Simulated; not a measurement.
Start from NbN in the rock salt structure (space group Fm-3m, No. 225).

```xyz
2
Lattice="0.0000 2.2058 2.2058 2.2058 0.0000 2.2058 2.2058 2.2058 0.0000" Properties=species:S:1:pos:R:3 pbc="T T T"
N      0.0000     0.0000     0.0000
Nb     2.2058     2.2058     2.2058
```

Method: r2SCAN (PAW, spin-orbit coupling left out), earlier PAW set.

Base values:

| Property | Result |
|---|---|
| Band gap | zero |
| Gap character | absent |
| Lattice parameter a | 4.412 Å |

One thing is altered: full substitution Nb → Y, then cell and atoms are relaxed.

Problem. Estimate the effect on the band gap, electron mass, gap character and lattice parameter a.

Solution. The band gap becomes 0.58 eV (base: zero); the electron mass amounts to 1.3 mₑ along k, 0.15 mₑ across (at X); the gap character becomes indirect, Γ → X (base: absent); the lattice parameter a increases by 0.484 Å to 4.896 Å.

Masses are band curvatures over ±0.01 Å⁻¹ around the edge. Along k means along the line from Γ to the band edge. No phonon test of stability was made. The final runs are not spin-polarised.
